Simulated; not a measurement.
Results of PBE (plane waves, PAW) for CsCl-type NaI (model structure).

Numerical settings: plane-wave cutoff 500 eV, 8×8×8 k mesh, gaussian smearing 0.02 eV, scalar-relativistic PAW data made under PBE.

Cell (relaxed at this level):

```yaml
crystal:
  lattice:
    - [4.06176, 0.00000, 0.00000]
    - [0.00000, 4.06176, 0.00000]
    - [0.00000, 0.00000, 4.06176]
  atoms:
    - { symbol: Na, position: [0.00000, 0.00000, 0.00000] }
    - { symbol: I, position: [0.50000, 0.50000, 0.50000] }
```

Question: Give the computed band gap.

Answer: 
band gap: 2.28 eV (on the SCF k mesh)

Note: the cell keeps the symmetry of its start, so it can be a saddle point.

Spin–orbit coupling is not included; with these elements it can move the gap by several tenths of an eV or more.

Computed values are for the static lattice.

It cost roughly 20 core-seconds of CPU time.

A model structure was made by putting elements into a prototype or built by hand; it is no filed structure, need not be a known phase, and can be a saddle point held by its symmetry.

The program is a quantum-chemistry and plane-wave code.
